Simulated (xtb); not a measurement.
xtb 6.7.1, GFN1-xTB: Zn(SH)(fmdH)(NH3)2 ([NH3]->[Zn]1(<-[NH3])([SH])[NH]C=[NH]->1), 17 atoms. The geometry is a generated start, not checked to be a minimum at this level.

- run flags = --grad
- method = GFN1-xTB
- --acc = 1 (default)
- --etemp (K) = 300 (default)
- basis functions = 54
- valence electrons = 42

```xyz
17

Zn     0.3241     0.2509    -0.1422
S      2.2102     1.0196    -1.2801
H      2.5435     1.8780    -0.3384
C     -1.3397     0.4814     1.5627
N     -1.3643    -0.5477     0.7689
N     -0.3758     1.3443     1.3906
H     -2.0916     0.6267     2.3466
H     -2.1195    -1.2004     0.9250
H     -0.3804     2.1373     2.0163
N      1.5008    -1.6465     0.4730
H      1.1252    -2.4909     0.0583
H      1.5450    -1.7844     1.4763
H      2.4465    -1.5121     0.1261
N     -0.8834     0.3362    -2.1093
H     -1.5529     1.0962    -2.0929
H     -1.3781    -0.5167    -2.3380
H     -0.2097     0.5280    -2.8428
```

Charge 0 and multiplicity 1 are set for this test and not shown to be the ground state.

One run each on 1 thread. Values of broydamp tried: 0.02, 0.05, 0.1, 0.2, 0.4 (default), 0.6, 0.8, 1.

### Question
Predict the course of the SCC iterations along this series.

### Answer
Fewest SCC iterations, within one of each other: 0.4 (default) with 10, 0.6 with 11. The count rises to 19 at 0.02. All converge to one solution.

| broydamp | SCC iterations | end |
|---|---|---|
| 0.02 | 19 | same solution |
| 0.05 | 16 | same solution |
| 0.1 | 15 | same solution |
| 0.2 | 12 | same solution |
| 0.4 (default) | 10 | same solution |
| 0.6 | 11 | same solution |
| 0.8 | 12 | same solution |
| 1 | 13 | same solution |
